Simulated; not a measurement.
This concerns the formation energy of Li4B4C19 (P-43n) from the elements. Reaction: 4 B (R-3m) + 4 Li (bcc) + 19 C (graphite) → Li4B4C19 (P-43n). Negative: the products are lower in energy. The value is per atom of the solid.

Li4B4C19 (P-43n), 54 atoms in the cell; this is a structure built by hand that this text hasn't matched to a measured one, k-point mesh 5×5×5 on the run's own vectors.
```yaml
crystal:
  lattice:
    - [6.92109, 0.00000, 0.00000]
    - [0.00000, 6.92109, 0.00000]
    - [0.00000, 0.00000, 6.92109]
  atoms:
    - { symbol: C, position: [0.25000, 0.00000, 0.50000] }
    - { symbol: C, position: [0.75000, 0.00000, 0.50000] }
    - { symbol: C, position: [0.50000, 0.25000, 0.00000] }
    - { symbol: C, position: [0.50000, 0.75000, 0.00000] }
    - { symbol: C, position: [0.00000, 0.50000, 0.25000] }
    - { symbol: C, position: [0.00000, 0.50000, 0.75000] }
    - { symbol: B, position: [0.18532, 0.18532, 0.18532] }
    - { symbol: B, position: [0.81468, 0.81468, 0.18532] }
    - { symbol: B, position: [0.81468, 0.18532, 0.81468] }
    - { symbol: B, position: [0.18532, 0.81468, 0.81468] }
    - { symbol: C, position: [0.68299, 0.68299, 0.31701] }
    - { symbol: C, position: [0.31701, 0.31701, 0.31701] }
    - { symbol: C, position: [0.68299, 0.31701, 0.68299] }
    - { symbol: C, position: [0.31701, 0.68299, 0.68299] }
    - { symbol: C, position: [0.81701, 0.81701, 0.81701] }
    - { symbol: C, position: [0.18299, 0.18299, 0.81701] }
    - { symbol: C, position: [0.18299, 0.81701, 0.18299] }
    - { symbol: C, position: [0.81701, 0.18299, 0.18299] }
    - { symbol: B, position: [0.31468, 0.31468, 0.68532] }
    - { symbol: B, position: [0.68532, 0.68532, 0.68532] }
    - { symbol: B, position: [0.31468, 0.68532, 0.31468] }
    - { symbol: B, position: [0.68532, 0.31468, 0.31468] }
    - { symbol: C, position: [0.99562, 0.30865, 0.11714] }
    - { symbol: C, position: [0.00438, 0.69135, 0.11714] }
    - { symbol: C, position: [0.00438, 0.30865, 0.88286] }
    - { symbol: C, position: [0.99562, 0.69135, 0.88286] }
    - { symbol: C, position: [0.11714, 0.99562, 0.30865] }
    - { symbol: C, position: [0.11714, 0.00438, 0.69135] }
    - { symbol: C, position: [0.88286, 0.00438, 0.30865] }
    - { symbol: C, position: [0.88286, 0.99562, 0.69135] }
    - { symbol: C, position: [0.30865, 0.11714, 0.99562] }
    - { symbol: C, position: [0.69135, 0.11714, 0.00438] }
    - { symbol: C, position: [0.30865, 0.88286, 0.00438] }
    - { symbol: C, position: [0.69135, 0.88286, 0.99562] }
    - { symbol: C, position: [0.80865, 0.50438, 0.38286] }
    - { symbol: C, position: [0.19135, 0.49562, 0.38286] }
    - { symbol: C, position: [0.80865, 0.49562, 0.61714] }
    - { symbol: C, position: [0.19135, 0.50438, 0.61714] }
    - { symbol: C, position: [0.50438, 0.61714, 0.19135] }
    - { symbol: C, position: [0.49562, 0.61714, 0.80865] }
    - { symbol: C, position: [0.49562, 0.38286, 0.19135] }
    - { symbol: C, position: [0.50438, 0.38286, 0.80865] }
    - { symbol: C, position: [0.61714, 0.80865, 0.49562] }
    - { symbol: C, position: [0.61714, 0.19135, 0.50438] }
    - { symbol: C, position: [0.38286, 0.80865, 0.50438] }
    - { symbol: C, position: [0.38286, 0.19135, 0.49562] }
    - { symbol: Li, position: [0.00000, 0.00000, 0.00000] }
    - { symbol: Li, position: [0.50000, 0.50000, 0.50000] }
    - { symbol: Li, position: [0.25000, 0.50000, 0.00000] }
    - { symbol: Li, position: [0.75000, 0.50000, 0.00000] }
    - { symbol: Li, position: [0.00000, 0.25000, 0.50000] }
    - { symbol: Li, position: [0.00000, 0.75000, 0.50000] }
    - { symbol: Li, position: [0.50000, 0.00000, 0.25000] }
    - { symbol: Li, position: [0.50000, 0.00000, 0.75000] }
```

B (R-3m), 12 atoms in the cell, k-point mesh 8×8×8 on the run's own vectors. Conventional cell: a = b = 4.861 Å, c = 12.462 Å, α = β = 90.00°, γ = 120.00°.

Li (bcc, Im-3m), 1 atom in the cell, k-point mesh 24×24×24 on the run's own vectors. Conventional cell: a = b = c = 3.322 Å, α = β = γ = 90.00°.

C (graphite, P6₃/mmc), 4 atoms in the cell, k-point mesh 18×18×6 on the run's own vectors. Conventional cell: a = 2.4650 Å, b = 2.4650 Å, c = 6.7419 Å, α = 90.00°, β = 90.00°, γ = 120.00°.

All numbers come from an electronic-structure code, plane waves with PAW, the program's default PAW set, cutoff 500 eV. The structures are at rest with PBE+D3(BJ); other levels are single points on them. Neutral cells; Fermi-Dirac smearing of at most 0.10 eV in the solids, energies taken to zero width. The lattices are those relaxed with PBE+D3(BJ), so at other levels the solids can be strained, which adds to the spread. Larger cells are relaxed from a start prepared with the learned potential CHGNet, on a coarser mesh till forces fall under 0.03 eV/Å, which some starts already meet. A dispersion term (D3(BJ), or D4 for r2SCAN) was computed beside these levels and is taken off wherever the name lacks it. Nuclei at rest; no vibrational terms. The structures are the rest points that the relaxations reached, not proven lowest.

**Question.** What value does r2SCAN give?

**Answer.** 0.28 eV/atom, for 4 B (R-3m) + 4 Li (bcc) + 19 C (graphite) → Li4B4C19 (P-43n).

**Question.** How does the value move when the D4 dispersion term is added to r2SCAN?

**Answer.** 
| Level | value (eV/atom) | less r2SCAN |
|---|---|---|
| r2SCAN+D4 | 0.27 | -0.01 |

The dispersion term shifts the value by only about 0.01 eV/atom. Both levels use the same functional, so they don't show how much the value depends on that choice.
